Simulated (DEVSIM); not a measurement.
Structure: Au/ZrO2/SiO2/p-Si capacitor, at 300 K.

```tsv
layer (left to right)	material	thickness (nm)	Na (cm⁻³)
1	ZrO2	7.30	-
2	SiO2	1.40	-
3	Si	2600	4.8e16
```

Metal gate on the left, work function 5.1 eV. Fixed charge at the semiconductor interface 0 cm⁻² (in units of +e); no interface traps.

Constants are typed, rounded textbook-type inputs, not results; the design itself was drawn at random and stands for no fabricated device. Values at 300 K; Nc and Nv go as T^1.5, mobilities as T to minus their exponent, the gap by Varshni's rule with the affinity fixed.

| parameter | ZrO2 | SiO2 | Si |
|---|---|---|---|
| gap (eV) | 5.7 | 9 | 1.124 |
| affinity (eV) | 2.6 | 0.9 | 4.05 |
| permittivity | 25 | 3.9 | 11.7 |
| Nc (cm⁻³) | - | - | 2.86e19 |
| Nv (cm⁻³) | - | - | 3.1e19 |
| Varshni α (eV/K) | - | - | 0.000473 |
| Varshni β (K) | - | - | 636 |

Model (solved in DEVSIM): 1D Poisson equation in equilibrium, Boltzmann statistics, complete ionisation; no quantum confinement or tunnelling. Metal contacts follow the ideal Schottky-Mott rule: no Fermi-level pinning, no interface dipoles.

The temperature was swept, all else fixed.

| temperature (K) | flat-band voltage (V) | minimum of the low-frequency capacitance (μF/cm²) | threshold voltage (band bending 2φF) (V) |
|---|---|---|---|
| 250 | 0.05 | 0.0698 | 1.00 |
| 300 | 0.09 | 0.0765 | 0.97 |
| 350 | 0.14 | 0.0808 | 0.93 |
| 400 | 0.19 | 0.0904 | 0.89 |
| 450 | 0.24 | 0.1000 | 0.85 |
| 500 | 0.30 | 0.115 | 0.80 |

From the first row to the last the flat-band voltage goes from 0.05 to 0.30. From the first row to the last the minimum of the low-frequency capacitance goes from 0.0698 to 0.115.
